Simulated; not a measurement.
## LaCoO3: response to strain

Start from LaCoO$_{3}$ in the cubic perovskite structure (space group Pm-3m, No. 221; ferromagnetic).

```
LaCoO3
1.0
    3.77833     0.00000     0.00000
    0.00000     3.77833     0.00000
    0.00000     0.00000     3.77833
La Co O
1 1 3
Direct
  0.50000   0.50000   0.50000
  0.00000   0.00000   0.00000
  0.50000   0.00000   0.00000
  0.00000   0.50000   0.00000
  0.00000   0.00000   0.50000
```

Cartesian axes are those of the cell as printed.

Strains are applied to the cell and any free atomic positions relax.

Method: PBEsol/PAW, spin-orbit coupling left out.

Notes on the quantities. energy relative to the base: free energy F.

| change | pressure | energy relative to the base | shortest interatomic distance | largest site moment |
|---|---|---|---|---|
| base | 0.0 GPa | 0 meV/atom | 3.570 bohr | 1.16 μB |
| isotropic strain −5.86 % | 53.9 GPa | +0.256 eV/atom | 3.361 bohr | 0.00 μB |
| isotropic strain −3.68 % | 28.8 GPa | +95 meV/atom | 3.439 bohr | 0.68 μB |
| uniaxial strain ε_xx = −1.93 % | 4.3 GPa | +3.8 meV/atom | 3.501 bohr | 1.11 μB |
| tensor shear ε_xz = +2.47 % | 0.3 GPa | +7.9 meV/atom | 3.570 bohr | 1.15 μB |

Without a gap, meshes like the base's 12×12×12 leave anisotropic stresses uncertain by several tenths of a GPa, and small strain energies with them. Stability against distortions was not tested. Seeded moments were not kept for isotropic strain −5.86 %. No Hubbard U is applied and the magnetic state is the run's own (LaCoO3 non-magnetic; LaCoO3 ferromagnetic); other magnetic orders, which need larger cells, were not tried and can change the gap. Many cubic perovskites are stable only at high temperature; tilts and polar distortions were not tested.
